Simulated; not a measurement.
Base system: MgTe in the zinc blende structure (space group F-43m, No. 216; a = 6.439 Å). Axes: x, y, z lie along the cube axes.

Level of theory: PBEsol (plane waves to 420 eV, PAW, without spin-orbit coupling).

Base values:

| Item | Value |
|---|---|
| Band gap | 2.35 eV |
| Valence-band top at Γ | 0.00, 0.00, 0.00 eV |

Now apply this change: tensor shear ε_xy = +0.29 % (engineering shear γ = 0.0058); the atoms relax in the strained cell.

Problem. How does this affect the stress, band gap, valence-band top at Γ and energy relative to the base?

Solution. The stress (xx, yy, zz, yz, xz, xy; compression positive) amounts to (-0.01, -0.01, -0.01, 0.00, 0.00, -0.10) GPa; the band gap decreases by 0.02 eV, from 2.35 eV to 2.33 eV; the valence-band top at Γ (three highest levels, from the VBM) goes from 0.00, 0.00, 0.00 eV to 0.00, -0.02, -0.04 eV; the energy stays essentially unchanged.

With Te present, leaving out spin-orbit coupling can change the band edges. No phonon test of stability was made.

The program is a code for electronic structure.
